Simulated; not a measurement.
Start of a relaxation of CaF2-ML on CaF2-ML (facing atoms over hollows or bridges; CaF2-ML a predicted or substrate-bound sheet, here free):

```xyz
6
Lattice="3.5918 0.0000 0.0000 -1.7959 3.1106 0.0000 0.0000 0.0000 24.9000" Properties=species:S:1:pos:R:3 pbc="T T T"
F      1.7959     1.0369     9.0000
Ca     0.0000     0.0000     9.9500
F      0.0000     2.0737    10.9000
F      0.0000     0.0000    14.0000
Ca     0.0000     2.0737    14.9500
F      1.7959     1.0369    15.9000
```

Level of theory: PBE (plane waves to 420 eV, PAW). Spin–orbit coupling is left out. Its k-point mesh 9×9×1, Fermi–Dirac width 0.01 eV. A dipole correction is on.

Without a dispersion term the force test is met over a range of spacings. Held fixed: the whole cell; free forces relaxed under 0.012 eV/Å.

Task: What does it relax into, and how much energy is released?

Result: The energy falls by 0.171 eV, and the end has space group P-3m1, which the start had and the run cannot lower; the largest move of an atom within the cell is 0.732 Å (Ca5).

```xyz
6
Lattice="3.5918 0.0000 0.0000 -1.7959 3.1106 0.0000 0.0000 0.0000 24.9000" Properties=species:S:1:pos:R:3 pbc="T T T"
F      1.7959     1.0369     9.7186
Ca     0.0000     0.0000    10.6817
F      0.0000     2.0737    11.6106
F      0.0000     0.0000    13.2894
Ca     0.0000     2.0737    14.2183
F      1.7959     1.0369    15.1814
```
